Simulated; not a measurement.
**Habitual settings against a tight run: NbB₂ (P1, 3 atoms in the cell)**

Self-consistent single point.

```yaml
crystal:
  lattice:
    - [3.11109, 0.00000, 0.00000]
    - [-1.55554, 2.69428, 0.00000]
    - [0.00000, 0.00000, 3.34521]
  atoms:
    - { symbol: Nb, position: [0.00184, 0.00533, 0.99747] }
    - { symbol: B, position: [0.34423, 0.66797, 0.50202] }
    - { symbol: B, position: [0.65393, 0.32669, 0.50052] }
```

Method: r2SCAN, harder PAW files (source: dft) made with PBE (plane waves).

Base settings: basis.ecutwfc = 710 eV; kpoints.mp_grid.grid = 10 10 8; hamiltonian.xc = r2scan; hamiltonian.pseudopotentials = {kind: paw, source: dft}; scf.occupations.method = gaussian; scf.occupations.width = 0.136 eV.

Tight run (finer mesh or higher cutoff; not a proven limit): basis.ecutwfc: 710 eV → 995 eV; kpoints.mp_grid.grid: 10 10 8 → 14 14 11; scf.convergence.dr2_threshold: default (1e-07 eV) → 1e-09 eV. It gave Fermi level (on the code's own zero) 18.40 eV; pressure -3.05 GPa; largest force (vector length) 0.777 eV/Å.

Quick runs, as changes from the base:
- A: the base itself
- B: basis.ecutwfc: 710 eV → 355 eV; kpoints.mp_grid.grid: 10 10 8 → 8 8 8; hamiltonian.xc: r2scan → lda; scf.occupations.width: 0.136 eV → 0.272 eV; kpoints.mp_grid.shift: default → 0.5 0.5 0.5; scf.convergence.dr2_threshold: default (1e-07 eV) → 0.001 eV [LDA (PW92)]
- C: basis.ecutwfc: 710 eV → 570 eV; kpoints.mp_grid.grid: 10 10 8 → 6 6 6; kpoints.mp_grid.shift: default → 0.5 0.5 0.5; scf.convergence.dr2_threshold: default (1e-07 eV) → 0.001 eV
- D: basis.ecutwfc: 710 eV → 425 eV; kpoints.mp_grid.grid: 10 10 8 → 6 6 6; hamiltonian.xc: r2scan → lda; scf.occupations.method: gaussian → methfessel_paxton; scf.occupations.width: 0.136 eV → 0.5 eV [LDA (PW92)]
- E: basis.ecutwfc: 710 eV → 495 eV; kpoints.mp_grid.grid: 10 10 8 → 8 8 8; scf.convergence.dr2_threshold: default (1e-07 eV) → 0.0001 eV
- F: kpoints.mp_grid.grid: 10 10 8 → 4 4 4; kpoints.mp_grid.shift: default → 0.5 0.5 0.5

Energies are extrapolated to zero smearing width, which holds to low order in the width alone.

Dashes: energy of B, D, another energy zero; count of B, D, another kind of functional, whose work the count does not hold.

† marks runs with another functional, U, potentials or spin treatment: their distance from the tight run is not a convergence error alone.

The count of work is k-points × plane waves × bands × iterations; it is no time. 

Pressures in the table are the program's without its Pulay estimate, at a fixed set of plane waves; the tight run's value above holds the estimate.

The starting cell comes from a database of computed structures (which also holds hypothetical and non-ambient phases and stackings), without a prior relaxation at this level. Its atoms were displaced at random from the sites of space group no. 191. Spin polarisation is off. In the base run, with a pressure of about -3 GPa the cell is away from its equilibrium volume at this level.

```csv
run,energy less tight (meV/atom),pressure less tight (GPa),largest miss in a force vector (eV/Å),count of work / tight
A,0.6,-0.04,0.035,0.18
B†,–,-36.61,0.094,–
C,3.4,-0.55,0.098,0.022
D†,–,-18.02,0.034,–
E,17.5,-2.29,0.025,0.044
F,-14.4,-0.44,0.151,0.014
```

Among the runs at the tight run's level, the energy misses run from 0.6 to 17.5 meV/atom.

Keys are those of the program.
